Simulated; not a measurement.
# Ti2InC: element substitutions

The reference is Ti$_{2}$InC (space group P6_3/mmc, No. 194; a = 3.108 Å, c = 14.032 Å; relaxed here with PBEsol from a computed database's cell, its experimental status unchecked).

Each row replaces one element on all its sites; cell and atoms are relaxed.

All numbers come from PBEsol (plane waves to 420 eV, PAW, no spin-orbit coupling).

| case | density | shortest interatomic distance |
|---|---|---|
| base | 6.30 g/cm³ | 2.106 Å |
| In → Sn | [?] | [?] |
| C → H | 6.22 g/cm³ | 2.083 Å |
| C → Pb | 8.63 g/cm³ | 2.953 Å |

Some entries are withheld; estimate them.


- In → Sn, density: 6.47 g/cm³
- In → Sn, shortest interatomic distance: 2.123 Å

Whether these cells are dynamically stable was not tested. As relaxed here, Ti2InH and Ti2InPb are hypothetical phases, not in the database extracts checked. For Ti2SnC in this form, whether it has been made was not checked. All final runs are without spin polarisation. Ti2InPb changed shape or symmetry markedly on relaxing and may have left the parent's structure type. Ti2InH and Ti2InPb have a high density of states at the Fermi level and may be magnetic at this level.

The program is an electronic-structure code.
